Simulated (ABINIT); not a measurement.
**Short convergence ladders for MgS (I4mm, 2 atoms in the cell)**

```yaml
crystal:
  lattice:
    - [0.00000, 2.60780, 2.60780]
    - [2.60780, 0.00000, 2.60780]
    - [2.60780, 2.60780, 0.00000]
  atoms:
    - { symbol: Mg, position: [0.00959, 0.00959, 0.99041] }
    - { symbol: S, position: [0.50000, 0.50000, 0.50000] }
```

Base method: LDA (PW92), PAW (JTH v2.0 LDA PAW) (plane waves; ABINIT).

Base settings: pseudos = [Mg.LDA_PW-JTH.xml, S.LDA_PW-JTH.xml]; ecut = 42 Ry; pawecutdg = 84 Ry; pawxcdev = 0; ixc = 7; occopt = 3; tsmear = 0.00183747 Ha; ngkpt = 3 3 3; nshiftk = 1; shiftk = 0 0 0.

The count of work is k-points × plane waves × bands × iterations; it is no time. 

**The cutoff for other potential files**

Level: DFT, LDA (PW92), plane waves, norm-conserving pseudopotentials (PseudoDojo nc-sr-04 LDA standard).

In this ladder: pseudos = [Mg.upf, S.upf]; pawecutdg = default; pawxcdev = default; potentials = PseudoDojo nc-sr-04 LDA standard.

The second cell is the first with its lattice scaled by 0.98.

The mesh stays at the base's, so the ladder's end is converged at best in this setting alone.

Only quantities that move along the ladder and can be compared are tabulated; the gap is left out on so coarse a mesh.

```csv
ecut,free energy less the last step's (meV/atom),energy of the compressed cell less the first (meV/atom),pressure (GPa),largest difference of a force vector from the last step's (eV/Å),count of work / last
38 Ry,10282.99,90.35,-306.26,0.018,0.096
46 Ry,3367.74,39.29,-144.62,0.003,0.13
58 Ry,393.35,20.62,-29.95,0.001,0.18
72 Ry,12.79,1.61,-3.69,0.000,0.25
84 Ry,0.52,2.27,-2.04,0.000,0.32
100 Ry,0.31,2.26,-2.03,0.000,0.41
126 Ry,0.16,2.25,-2.03,0.000,0.58
168 Ry,0.00,2.25,-2.03,0.000,1.0
```

Coarsest ecut that holds the energy of the compressed cell less the first within 2 meV/atom of the last step, with all finer ones: 72 Ry, at 0.25 of the last step's count of work; the step before is off by 18 meV/atom.

Coarsest ecut that holds the pressure within 0.5 GPa of the last step, with all finer ones: 84 Ry, at 0.32 of the last step's count of work; the step before is off by 1.7 GPa.

Coarsest ecut that holds the forces within 0.01 eV/Å of the last step, with all finer ones: 46 Ry, at 0.13 of the last step's count of work; the step before is off by 0.018 eV/Å.

The energy difference between the two cells stays within 1 meV/atom of the last step's from 72 Ry on, the total only from 84 Ry on: much of the error is common to both cells and cancels.

At the lowest cutoff the pressure lies 304 GPa under the last step's, the usual sign of Pulay stress in an incomplete plane-wave basis.

**The density cutoff**

The second cell is the first with its lattice scaled by 0.98.

The mesh stays at the base's, so the ladder's end is converged at best in this setting alone.

Only quantities that move along the ladder and can be compared are tabulated; the gap is left out on so coarse a mesh.

```csv
pawecutdg,energy of the compressed cell less the first (meV/atom)
42 Ry,2.28
52.5 Ry,2.72
63 Ry,2.66
84 Ry,2.74
105 Ry,2.69
168 Ry,2.60
```

State of the energy of the compressed cell less the first at the end of the ladder: still drifting one way, by 0.14 meV/atom over the last two steps, so the last step is no safe reference.

**The relaxed cell against the cutoff**

On MgS (Fm-3m, 2 atoms in the cell): atoms on their sites.

In this ladder: toldfe = default; tolvrs = 1e-11; ionmov = 22; ntime = 40; tolmxf = 0.0002 Ha/bohr; optcell = 2; dilatmx = 1.08; ecutsm = 0.5 Ha. Moved along: pawecutdg.

The mesh stays at the base's, so the ladder's end is converged at best in this setting alone.

Only quantities that move along the ladder and can be compared are tabulated; the gap is left out on so coarse a mesh.

| ecut | relaxed volume (Å³/atom) | relaxation steps |
|---|---|---|
| 20 Ry | 17.276 | 7 |
| 26 Ry | 17.276 | 3 |
| 30 Ry | 17.274 | 3 |
| 36 Ry | 17.297 | 4 |
| 42 Ry | 17.262 | 3 |
| 50 Ry | 17.265 | 3 |
| 64 Ry | 17.263 | 3 |
| 84 Ry | 17.257 | 3 |

Coarsest ecut that holds the relaxed volume within 0.035 Å³/atom of the last step, with all finer ones: 42 Ry; the step before is off by 0.040 Å³/atom.

On the base run: the starting cell has typed, rounded lattice constants, without a prior relaxation at this level. Its lattice was rescaled by up to half a per cent. One atom was moved a little off its site on purpose.
